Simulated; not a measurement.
# Relaxation of the atoms of W2C (P-3m1, 3 atoms in the cell) at several settings

```
W2C
1.0
    3.06237     0.00000     0.00000
   -1.53119     2.65209     0.00000
    0.00000     0.00000     4.66673
W C
2 1
Direct
  0.33333   0.66667   0.74633
  0.66667   0.33333   0.25367
  0.00000   0.00000   0.00000
```

Base: revPBE, default PAW files made with PBE run with an electronic-structure code. Its settings: basis.ecutwfc = 420 eV; kpoints.mp_grid.grid = 16 16 9; hamiltonian.xc = revpbe; hamiltonian.pseudopotentials = {kind: paw} (the program's default PAW files); scf.occupations.method = gaussian; scf.occupations.width = 0.272 eV. Starting volume 12.63 Å³ per atom.

Each line gives the change from the base single point and the result:

- atoms moved at random; relax: default → atoms; relax.f_tol: default → 0.005 eV/Å: pressure 3.32 GPa; relaxation steps 4; free energy against the base single point -0.1 meV/atom.
- atoms moved at random; relax: default → atoms; relax.f_tol: default → 0.1 eV/Å: pressure 3.35 GPa; largest force (vector length) 0.010 eV/Å; relaxation steps 3; free energy against the base single point -0.1 meV/atom.
- relax: default → atoms: pressure 3.33 GPa; relaxation steps 4; free energy against the base single point -0.1 meV/atom.

The starting cell comes from a database of computed structures (which also holds hypothetical and non-ambient phases and stackings), without a prior relaxation at this level. Its lattice was rescaled by a random factor within 2.5 % of one. Spin polarisation is off. The program's pressure includes its estimate of the finite-basis (Pulay) stress.

Keys are those of the program.
